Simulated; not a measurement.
Here is the system:

```yaml
crystal:
  lattice:
    - [3.20472, 0.00000, 0.00000]
    - [0.00000, 12.65941, 0.00000]
    - [0.00000, 0.00000, 5.54566]
  atoms:
    - { symbol: Mo, position: [0.00000, 0.50003, 0.66630] }
    - { symbol: Mo, position: [0.50000, 0.49997, 0.16630] }
    - { symbol: Mo, position: [0.50000, 0.99979, 0.83365] }
    - { symbol: Mo, position: [0.00000, 0.00021, 0.33365] }
    - { symbol: S, position: [0.00000, 0.12221, 0.66772] }
    - { symbol: S, position: [0.50000, 0.12210, 0.16636] }
    - { symbol: Se, position: [0.50000, 0.63538, 0.83273] }
    - { symbol: S, position: [0.00000, 0.62028, 0.33323] }
    - { symbol: S, position: [0.50000, 0.37972, 0.83323] }
    - { symbol: Se, position: [0.00000, 0.36462, 0.33273] }
    - { symbol: S, position: [0.00000, 0.87790, 0.66636] }
    - { symbol: S, position: [0.50000, 0.87779, 0.16772] }
```

No spin polarisation.

Method: plane-wave PAW DFT at the r2SCAN+rVV10 level (unnamed code 500 eV), without spin-orbit coupling. k-mesh 10×3×6 (Γ-centred); smearing 0.05 eV (Fermi–Dirac).

Q: What is the computed gap character (in this cell's own zone, which can be folded)?

A: Indirect, Γ → Γ–X (62 % along).

Q: Estimate the band gap.

A: 0.86 eV.

Q: Estimate the valence-band top at Γ (three highest levels, from the VBM).

A: 0.00, -0.97, -1.06 eV.

These are small ordered cells, not random alloys; other orderings at the same x differ. Whether these cells are dynamically stable was not tested. The cell was made from MoSe2 by this change: x(S) = 0.75, 12 atoms, Pmn2_1.
